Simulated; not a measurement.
# A computed series for CdGa2Te4: response to strain

The parent structure is CdGa$_{2}$Te$_{4}$ (space group I-4, No. 82; a = 6.1049 Å, c = 11.7879 Å). Axes: x, y, z lie along a, b, c of the conventional cell.

Strains are applied to the cell and any free atomic positions relax.

Level of theory: PBEsol, no spin-orbit coupling.

Computed cases, in order: uniaxial strain ε_zz = −3.00 %; uniaxial strain ε_zz = −2.25 %; uniaxial strain ε_zz = −1.50 %; uniaxial strain ε_zz = −0.75 %; the unstrained base.

Problem. Between which two neighbouring cases does the gap turn between direct and indirect?

Solution. Between uniaxial strain ε_zz = −0.75 % (1.13 eV, indirect, Γ → M) and the unstrained base (1.13 eV, direct at Γ). The whole series: uniaxial strain ε_zz = −3.00 %: 1.08 eV, indirect, Γ → M; uniaxial strain ε_zz = −2.25 %: 1.10 eV, indirect, Γ → M; uniaxial strain ε_zz = −1.50 %: 1.11 eV, indirect, Γ → M; uniaxial strain ε_zz = −0.75 %: 1.13 eV, indirect, Γ → M; the unstrained base: 1.13 eV, direct at Γ.

Spin-orbit coupling, missing from the scalar runs, can matter with Te. No phonon test of stability was made.
